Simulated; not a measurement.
Start of a relaxation of a bare Ni wire along [110], 7 atoms a period:

```
CELL_PARAMETERS angstrom
     16.00000     0.00000     0.00000
      0.00000    15.00000     0.00000
      0.00000     0.00000     2.48902
ATOMIC_POSITIONS crystal
  Ni 0.34444 0.50000 0.00000
  Ni 0.42222 0.38267 0.50000
  Ni 0.42222 0.61733 0.50000
  Ni 0.50000 0.50000 0.00000
  Ni 0.57778 0.38267 0.50000
  Ni 0.57778 0.61733 0.50000
  Ni 0.65556 0.50000 0.00000
```
Starting moments (μB, in the order of the record's atoms Ni Ni Ni Ni Ni Ni Ni): 1.1 1.1 1.1 1.1 1.1 1.1 1.1.

Method: PBE (plane waves to 420 eV, PAW). Mesh 1×1×26. Collinear spin, started with parallel moments. It repeats along c; a and b span vacuum. An idealised model, cut from the bulk lattice. No Hubbard term is applied. Fermi–Dirac width 0.05 eV. Atoms and the period are free.

Task: What does it relax into, and how much energy is released?

Result: The free energy falls by 0.283 eV a period.

```
CELL_PARAMETERS angstrom
     16.00000     0.00000     0.00000
      0.00000    15.00000     0.00000
      0.00000     0.00000     2.39152
ATOMIC_POSITIONS crystal
  Ni 0.35112 0.50000 0.00000
  Ni 0.42434 0.38349 0.50000
  Ni 0.42434 0.61651 0.50000
  Ni 0.50000 0.50000 0.00000
  Ni 0.57566 0.38349 0.50000
  Ni 0.57566 0.61651 0.50000
  Ni 0.64888 0.50000 0.00000
```
